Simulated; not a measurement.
**ZnSe under a change: biaxial strain +2.00 %, plane normal [001], relaxed out of plane**

Take ZnSe in the zinc blende structure (space group F-43m, No. 216; a = 5.7330 Å) as the base. Axes: x, y, z lie along the cube axes.

The change: biaxial strain +2.00 %, plane normal [001], relaxed out of plane (Cartesian); in-plane vectors clamped, the third vector and the atoms free.

Calculations: PBE, without spin-orbit coupling. k-mesh 10×10×10 (Γ-centred); smearing 0.05 eV (Fermi–Dirac).

| quantity | base | changed | shift |
|---|---|---|---|
| volume per atom | 23.55 Å³ | 23.94 Å³ | +0.39 Å³ |
| space group | F-43m (No. 216) | I-4m2 (No. 119) | – |
| shortest interatomic distance | 2.482 Å | 2.497 Å | +0.015 Å |
| energy relative to the base (free energy F) | 0 meV/atom | +4.2 meV/atom | +4.2 meV/atom |
| pressure (mean of the normal stresses, compression positive) | 0.00 GPa | -0.92 GPa | -0.92 GPa |
| band gap | 1.15 eV | 0.99 eV | -0.16 eV |
| gap character | direct at Γ | direct at Γ | – |
| hole mass | – | 0.087 mₑ out of plane, 0.63 mₑ in plane (at Γ) | – |
| valence-band top at Γ (three highest levels, from the VBM) | 0.00, 0.00, 0.00 eV | 0.00, -0.14, -0.14 eV | – |
| valley order (the lowest conduction-band minima on the path, energy above the VBM, named in the base's zone) | Γ 1.15 eV; L along ⟨111⟩ 2.49 eV | Γ 0.99 eV; L along [1-1-1] 2.35 eV | – |
| out-of-plane strain | – | -2.30 % | – |
| ratio −ε⊥/ε∥ | – | 1.15 | – |
| mean in-plane stress (compression positive) | – | -1.4 GPa | – |

Final structure (turned so that z lies along the plane normal):

```yaml
crystal:
  lattice:
    - [4.13492, 0.00000, 0.00000]
    - [0.00000, 4.13492, 0.00000]
    - [2.06746, -2.06746, 2.80043]
  atoms:
    - { symbol: Zn, position: [0.00000, 0.00000, 0.00000] }
    - { symbol: Se, position: [0.75000, 0.75000, 0.50000] }
```

Cost of the whole job for the changed cell (relaxation, final SCF and bands): roughly 40 core-seconds.

Effective masses come from finite differences of ±0.01 Å⁻¹. Whether these cells are dynamically stable was not tested. k-point labels follow each cell's own Brillouin zone.
